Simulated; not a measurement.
**Hypothetical fluorite TeO2, pressure series**

Start from TeO₂ in the fluorite structure (space group Fm-3m, No. 225; a hypothetical phase, not in the database extracts checked).

```xyz
3
Lattice="0.0000 2.6617 2.6617 2.6617 0.0000 2.6617 2.6617 2.6617 0.0000" Properties=species:S:1:pos:R:3 pbc="T T T"
Te     0.0000     0.0000     0.0000
O      1.3308     1.3308     1.3308
O      3.9925     3.9925     3.9925
```

Cell and atoms are relaxed at each pressure.

The values are results of plane-wave PAW DFT at the PBEsol level (unnamed code 420 eV), without spin-orbit coupling, earlier PAW set, not measurements.

```tsv
change	width of the top valence band	volume per atom	band gap
base	3.35 eV	12.57 Å³	0.73 eV
pressure −2 GPa	3.28 eV	12.72 Å³	0.74 eV
pressure −1 GPa	3.32 eV	12.64 Å³	0.73 eV
pressure 1.8 GPa	3.41 eV	12.45 Å³	0.72 eV
pressure 4.2 GPa	3.50 eV	12.29 Å³	0.71 eV
pressure 9 GPa	3.65 eV	12.01 Å³	0.69 eV
pressure 18 GPa	3.92 eV	11.55 Å³	0.64 eV
pressure 30 GPa	4.26 eV	11.06 Å³	0.55 eV
pressure 45 GPa	4.64 eV	10.56 Å³	0.45 eV
pressure 60 GPa	5.00 eV	10.15 Å³	0.32 eV
```

Spin-orbit coupling, missing from the scalar runs, can matter with Te. Load acts through the strain it causes; cell and atoms are relaxed under it. Stability against distortions was not tested. No other phases were tried under pressure.
